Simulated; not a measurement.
**Effect of Ti → Zr on TiS2**

Take TiS$_{2}$ in the CdI2 type structure (space group P-3m1, No. 164; a = 3.410 Å, c = 5.742 Å; layered, stacked along the Cartesian z axis) as the base.

It is then changed as follows: every Ti is replaced by Zr, then cell and atoms are relaxed.

The values are results of r2SCAN+rVV10 (plane waves to 500 eV, PAW, without spin-orbit coupling), earlier PAW set, not measurements. Γ-centred 10×10×6 mesh, Fermi–Dirac width 0.05 eV, for the changed cell.

```json
{
 "volume_per_atom": "22.84 Å³ (base 19.28 Å³)",
 "density": "3.76 g/cm³ (base 3.22 g/cm³)",
 "lattice_parameter_a": "3.675 Å (base 3.410 Å)",
 "c/a ratio": "1.595 (base 1.684)",
 "space_group": "P-3m1 (No. 164) (base P-3m1 (No. 164))",
 "band_gap": "1.16 eV (base 0.13 eV)",
 "gap_character": "indirect, K–Γ (87 % along) → L (base indirect, Γ → L)",
 "smallest_direct_gap": "1.80 eV (base 0.61 eV)",
 "width_of_the_top_valence_band": "1.97 eV (base 2.64 eV)"
}
```

Whether these cells are dynamically stable was not tested. The final runs are not spin-polarised. A zero or small gap of TiS2 can be the functional's error rather than a property of the material.

The program is a quantum-chemistry and plane-wave code.
